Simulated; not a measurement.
Step 1 of the relaxation of O on the N site + Al on the Si site in beta Si3N4, charge 0: positions (Å) and forces (eV/Å). These are PBE, PAW (plane waves to 420 eV) values and carry that method's errors. 2×2×2 shifted k-points, no spin polarisation. The relaxation began from host sites, with small random moves.

```
84
Lattice="7.6637 0.0000 0.0000 0.0000 13.2739 0.0000 0.0000 0.0000 8.7798" Properties=species:S:1:pos:R:3:forces:R:3 pbc="T T T"
Si     0.2622     2.7123     0.6987   -2.5392   -0.1082   -1.3456
Si     1.3856     5.4754     0.7393    0.2903    0.3287   -0.7050
Si     1.6120     8.1767     2.1942   -0.1447    0.3769    0.1116
Si     2.2352    11.7994     0.7312   -0.5128   -2.9415    0.5704
Al     2.4523     1.1174     2.2344    1.9100    1.5777   -2.0720
Si     3.6014     3.9495     2.1375    1.2816   -1.3843    1.9607
Si     4.0526     9.3392     0.7321   -0.1075    0.0516    0.0254
Si     5.2172    12.1054     0.7342    0.3310    0.2529    0.0915
Si     5.4903     1.5273     2.2217   -2.2655    0.0088   -1.3261
Si     6.0546     5.1044     0.7396   -0.1481    0.2460   -0.3082
Si     6.2745     7.7901     2.1985   -0.0474    0.3767   -0.1037
Si     7.4519    10.5705     2.1970    0.2944    0.5841    0.1613
N      0.0086     4.4045     0.6758    0.1950    0.2686    0.8332
N     -0.0058     8.8510     2.1881    0.2518   -0.3966    0.0726
O      1.0012     2.2434     2.1996   -0.2127    0.1801   -1.0900
N      1.4028    11.2936     2.2512   -0.7844   -0.2499   -1.7528
N      1.4169     6.4365     2.1880    0.1356   -0.5975    0.2009
N      2.4243     0.1538     0.7610   -0.4449    1.9133   -2.3596
N      2.4555     8.6233     0.7380   -0.0191   -0.1042   -0.1725
N      2.8180     4.4173     0.6815   -1.7789    0.9957    1.4282
N      3.8849     2.2204     2.1684    0.3400    1.3929    0.2400
N      3.8372    11.0619     0.7390   -0.2328    0.1345   -0.0733
N      4.8631     8.8262     2.1865    0.0892   -0.1279    0.2522
N      5.2081     4.6571     2.1930    0.0814    0.3118   -0.0945
N      5.3116    13.0769     2.2043   -0.3346   -0.4996   -0.2656
N      6.2439     6.8500     0.7291    0.0739   -0.5689   -0.0209
N      6.3139     1.9374     0.7449    1.5137    0.7702    0.0650
N      6.6411    11.0854     0.7248   -0.0387    0.0267    0.3290
Si     0.2233     2.6899     3.5991   -1.7571    1.3410    4.0620
Si     1.3913     5.4674     3.6618   -0.0295    0.3095    0.1698
Si     1.6063     8.1631     5.1171   -0.0729    0.3156    0.1029
Si     2.2001    11.7924     3.6700    0.8116   -0.8818    0.2576
Si     2.4812     1.1193     5.1052   -1.1446    1.2720    0.4792
Si     3.6118     3.9384     5.1282    0.1967    0.6317    0.4586
Si     4.0536     9.3363     3.6538   -0.1641    0.2597    0.0971
Si     5.2206    12.1205     3.6542   -0.0333   -0.5372    0.1013
Si     5.4314     1.5269     5.1211   -0.3959    0.3651    0.6005
Si     6.0547     5.1111     3.6575   -1.1224    0.2412    0.0075
Si     6.2677     7.7954     5.1153    0.2820    0.2471    0.1863
Si     7.4548    10.5850     5.1235   -0.1351   -0.2033    0.0109
N     -0.0439     4.4594     3.6370    1.6240   -1.7709   -0.5008
N      0.0000     8.8461     5.1300    0.0382    0.0069   -0.0997
N      1.0211     2.2488     5.1311    0.8842   -1.0592   -1.6290
N      1.3805    11.2949     5.1162   -0.0678    0.0015    0.5645
N      1.4161     6.4289     5.1149   -0.0036   -0.0231    0.1057
N      2.3579     0.2252     3.6394   -0.1636   -1.8158    4.1996
N      2.4478     8.6315     3.6600    0.0494   -0.2531   -0.0720
N      2.7868     4.4166     3.7072   -0.4406    0.3303   -2.3020
N      3.8065     2.2577     5.1516    1.1461   -1.8467   -0.2138
N      3.8240    11.0632     3.6545   -0.0168    0.5848    0.0895
N      4.8691     8.8261     5.1213   -0.2965    0.0777    0.0013
N      5.2147     4.6593     5.1253   -0.2044   -0.1688   -0.2927
N      5.2495    13.0760     5.1269   -0.1501   -0.0293   -0.0887
N      6.2491     6.8350     3.6587   -0.0528    0.2145   -0.0633
N      6.2874     1.9263     3.6547    1.9182    1.0193    0.3862
N      6.6318    11.0826     3.6663   -0.0037   -0.0485   -0.1011
Si     0.2094     2.6887     6.5874   -0.6957    0.8126   -1.2222
Si     1.3957     5.4821     6.5878   -0.2925   -0.2870   -0.1559
Si     1.6088     8.1660     8.0548   -0.1567    0.3928   -0.0835
Si     2.2190    11.7412     6.5893    0.0202   -0.0759   -0.0523
Si     2.4481     1.1337     8.1010   -0.3955   -0.2939   -0.9287
Si     3.6170     3.9424     8.0571    0.5154   -0.6996   -1.6915
Si     4.0462     9.3276     6.5926    0.0895    0.2089   -0.2924
Si     5.2151    12.1113     6.5904    0.1364   -0.1682   -0.1233
Si     5.4373     1.5358     8.0570   -0.2937   -0.3633    0.0864
Si     6.0513     5.1037     6.5796    0.5506    0.1351    0.0831
Si     6.2753     7.8047     8.0421    0.1439    0.0970   -0.0144
Si     7.4441    10.5863     8.0467    0.3565   -0.0859    0.1207
N      0.0055     4.4174     6.5852   -0.3346    0.4473    0.0031
N     -0.0009     8.8578     8.0511    0.1677   -0.2606   -0.0179
N      0.9890     2.2094     8.0071    2.0854   -1.3044    1.9520
N      1.3863    11.2853     8.0559   -0.0107    0.0575   -0.0091
N      1.4127     6.4317     8.0518    0.0586   -0.0690    0.2156
N      2.4188     0.2088     6.5842   -0.0621   -0.0137    0.4389
N      2.4542     8.6155     6.5859   -0.1105   -0.1403    0.0315
N      2.7999     4.4546     6.5820    0.2787   -0.0504    0.4807
N      3.8040     2.1927     8.0976    0.7839    0.6258   -0.3162
N      3.8282    11.0652     6.5775    0.0012   -0.2338    0.0828
N      4.8665     8.8318     8.0523   -0.0998   -0.0248   -0.0657
N      5.2110     4.6582     8.0439    0.0089   -0.1436    0.3178
N      5.2546    13.0656     8.0402   -0.0477    0.2092    0.3580
N      6.2480     6.8469     6.5800   -0.0813   -0.2622    0.1139
N      6.2770     1.9881     6.5926   -0.2828   -0.0538   -0.1625
N      6.6385    11.0853     6.5932   -0.2062    0.1450   -0.3186
```

The cell's energy here lies 1.89 eV above the relaxed end, reached after 5 steps.
